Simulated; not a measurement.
Step 2 of the relaxation of Si vacancy + 4 H in alpha cristobalite, charge 0: positions (Å) and forces (eV/Å). Level of theory: PBE, PAW (plane waves to 420 eV). 2×2×2 shifted k-points, no spin polarisation. The relaxation began from host sites, with small random moves. Other starts of this defect can end lower.

```
99
Lattice="10.1661 0.0000 0.0000 0.0000 10.1661 0.0000 0.0000 0.0000 14.1976" Properties=species:S:1:pos:R:3:forces:R:3 pbc="T T T"
Si     1.4888     1.4664    -0.0778    0.7358   -1.4308    2.3528
Si     3.6090     3.5459     3.6044    0.7804    1.4394   -1.7065
Si     4.0506     1.0233     5.3481    0.0514   -0.2010   -0.3640
O      0.4776     1.2277     5.8591   -0.0148   -0.0064   -0.0511
O      1.2054     0.4765     1.2596    0.3725    1.7295   -1.5491
O      1.4044     2.9742     0.4415    0.2088    1.1965   -0.8384
O      2.0745     3.7121     3.1295   -0.1419   -0.1326    1.5613
O      3.0220     1.2982     6.5651   -0.1300    0.0986    0.1608
O      3.8037     2.0492     4.1042    0.1815   -0.7310    0.3822
O      3.9034     4.6034     4.8070   -0.1001   -0.4392   -0.1643
O      4.5798     3.8800     2.2755   -1.0291   -0.4462    1.1634
Si     1.0554     4.0325     8.8731   -0.4077    0.0922   -0.0700
Si     1.4970     1.4893     7.0917   -0.1327   -0.1262    0.2577
Si     3.5868     3.5882    10.6458    0.4001    0.0336    0.1589
Si     4.0500     1.0357    12.4024    0.1998    0.0821    0.1370
O      0.4720     1.1861    12.9350   -0.4382   -0.0950   -0.7020
O      1.2199     0.4686     8.3349    0.0630    0.1652   -0.1312
O      1.3125     3.0102     7.6412    0.0903   -0.0673   -0.0782
O      2.0723     3.7628    10.1062   -0.1328    0.0276    0.0501
O      3.0332     1.2842    13.6355   -0.4995   -0.0503    0.0948
O      3.7822     2.0674    11.1827   -0.0901    0.0750   -0.1392
O      3.8700     4.6105    11.8833   -0.1580    0.0054    0.0388
O      4.6146     3.8552     9.4173   -0.0628    0.0192   -0.0885
Si     1.0488     9.1402     1.7644   -0.1263   -0.5893    0.6799
Si     1.5229     6.6768    -0.0776   -0.3684   -0.9263    1.7759
Si     3.5891     8.6628     3.5390    0.0137    0.1828    0.2941
Si     4.0446     6.1316     5.3242    0.0763    0.1764    0.0459
O      0.4710     6.3097     5.8639    0.2366   -0.0560    0.0957
O      1.2201     5.7596     1.2778   -0.1375    2.1429   -0.2394
O      1.3140     8.1588     0.5053    0.0344    0.3938   -0.1854
O      2.0710     8.8514     3.0094   -0.2686    0.0018   -0.2207
O      3.0212     6.3914     6.5618   -0.0836    0.0143    0.0069
O      3.7760     7.1488     4.0884   -0.0129   -0.2170    0.0764
O      3.8706     9.6751     4.7922   -0.0550   -0.0282   -0.0787
O      4.6058     8.9346     2.3118    0.3733    0.0654   -0.2371
Si     1.0480     9.1123     8.8742   -0.1388    0.1252   -0.0513
Si     1.5001     6.5754     7.1004   -0.0786    0.1254   -0.2362
Si     3.5920     8.6693    10.6336   -0.1059   -0.0632    0.0905
Si     4.0466     6.1356    12.4158    0.0478    0.2124    0.1264
O      0.5038     6.3610    12.9417   -1.2640   -0.3737   -1.1491
O      1.2220     5.5575     8.3291    0.0141   -0.2002    0.2023
O      1.3155     8.1012     7.6366    0.0698   -0.2034   -0.1139
O      2.0602     8.8477    10.1127    0.1673   -0.0236    0.0928
O      3.0419     6.4701    13.6678    0.9169   -0.2615   -0.7850
O      3.7694     7.1431    11.1665    0.0240   -0.0370    0.0504
O      3.8659     9.6853    11.8718    0.0164   -0.2309   -0.1793
O      4.6035     8.9411     9.3961   -0.1422   -0.0195    0.0180
Si     6.1012     4.0296     1.7753    0.1811    0.4056   -0.2828
Si     6.5793     1.4990    -0.0019   -0.1107   -0.3304    0.1596
Si     8.5907     3.6088     3.5722    0.5478   -0.8406    0.6522
Si     9.1148     1.0409     5.3344   -0.1329    0.2563   -0.2903
O      5.5687     1.2145     5.8720    0.2224    0.0458    0.2538
O      6.3064     0.4693     1.2331    0.0567    0.3189   -0.1753
O      6.3993     3.0117     0.5409    0.0126    0.1778    0.0664
O      7.0843     3.7639     3.0415   -0.4083    0.0643   -0.2305
O      8.1042     1.2957     6.5807    0.1258   -0.0245    0.1325
O      8.7897     2.0929     4.1350    0.0389   -0.3022    0.1434
O      8.8564     4.6124     4.7974    0.3364    0.7342    0.4943
O      9.5672     3.8069     2.3207   -2.4382   -0.0182   -0.3953
Si     6.1323     4.0379     8.8696    0.1478    0.0012    0.2782
Si     6.5905     1.4947     7.1121   -0.2071   -0.2351   -0.0610
Si     8.6726     3.5823    10.6465   -0.0794    0.2300    0.1068
Si     9.1059     1.0393    12.4095   -0.2548   -0.3002    0.1694
O      5.5639     1.2209    12.9579    0.0668    0.0129   -0.0610
O      6.3119     0.4759     8.3527   -0.0028    0.2225   -0.1166
O      6.4078     3.0199     7.6359   -0.0153    0.0385    0.0127
O      7.1484     3.7667    10.1186   -0.0942    0.0104   -0.1552
O      8.1017     1.3152    13.6601    0.2151   -0.0234   -0.1734
O      8.8421     2.0597    11.1848    0.0401    0.0919   -0.1245
O      8.9429     4.6017    11.8928    0.1078   -0.0720   -0.1043
O      9.6872     3.8601     9.4123    0.3252    0.0013   -0.0903
Si     6.1387     9.1203     1.7765   -0.2728   -0.1773    0.0250
Si     6.5762     6.5775     0.0019    0.2449    0.0580    0.0605
Si     8.6810     8.6713     3.5461   -0.1279    0.1149    0.0987
Si     9.1212     6.1363     5.3299   -0.4746   -0.1558   -0.2808
O      5.5607     6.3162     5.8748    0.0251   -0.0007    0.0010
O      6.3019     5.5620     1.2341    0.0093   -0.3123    0.1091
O      6.4073     8.1044     0.5357   -0.0054   -0.0780   -0.0337
O      7.1548     8.8545     3.0100    0.0553   -0.0128    0.0894
O      8.1001     6.4143     6.5638    0.1793   -0.0115    0.0683
O      8.8410     7.1510     4.0892    0.1151   -0.1135    0.0756
O      8.9407     9.6835     4.7978    0.0280    0.0269   -0.0899
O      9.6884     8.9576     2.3118    0.1711   -0.1105   -0.0551
Si     6.1250     9.1177     8.8696    0.3389   -0.0855    0.1276
Si     6.5848     6.5786     7.1061   -0.1166    0.0350   -0.1042
Si     8.6696     8.6626    10.6379   -0.0909    0.1132    0.0669
Si     9.1157     6.1300    12.4127    0.4709    0.1586    0.4896
O      5.5720     6.3157    12.9517   -0.1936   -0.0427   -0.1395
O      6.3167     5.5639     8.3470   -0.0068   -0.0369   -0.0108
O      6.4016     8.1009     7.6366   -0.0246    0.1104    0.0605
O      7.1466     8.8433    10.1126   -0.2289    0.0215   -0.1754
O      8.1050     6.3890    13.6623    0.0955    0.0210   -0.1468
O      8.8466     7.1459    11.1788    0.0042   -0.1827   -0.0038
O      8.9365     9.6803    11.8750   -0.0117    0.1249    0.0836
O      9.6904     8.9323     9.4106    0.0803    0.0100   -0.1165
H      1.1429     3.5278     1.1810    0.2523   -1.9075   -1.7606
H      1.5327     3.8515     2.3631    1.6040   -0.3575    1.1166
H      1.2162     4.8447     1.4906    0.6526    0.6547   -0.7933
H      0.2587     3.9110     1.9914   -0.4078    0.2228    0.4755
```

The cell's energy here lies 4.29 eV above the relaxed end, reached after 19 steps.
